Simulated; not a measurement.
For AlN (model structure, started from the HgO type, Fm-3m, No. 225, 6 atoms in the cell), PBE-D3(BJ) (plane waves, PAW) gives:

- equilibrium lattice constant a = 4.035 Å
- cohesive energy = 5.90 eV/atom
- band gap = 4.69 eV

Task: What does r²SCAN (PAW) give for the same quantities?

Result: 
- lattice constant a: 4.038 Å (rises by 0.1 %)
- cohesive energy: 5.65 eV/atom (falls by 0.25 eV/atom)
- band gap: 5.52 eV (grows by 0.83 eV)

Changes are worked out from the printed values.

Unless a cell is named, each level is at its own relaxed cell (PBE-D3(BJ) 8.21, r²SCAN 8.23 Å³/atom).

Density-functional gaps are differences of (generalised) Kohn–Sham levels.

The program's density-functional and Hartree–Fock values are scalar-relativistic unless marked +SOC, with PAW data made under PBE.

A model structure was made by putting elements into a prototype or built by hand; it is no filed structure, need not be a known phase, and can be a saddle point held by its symmetry.
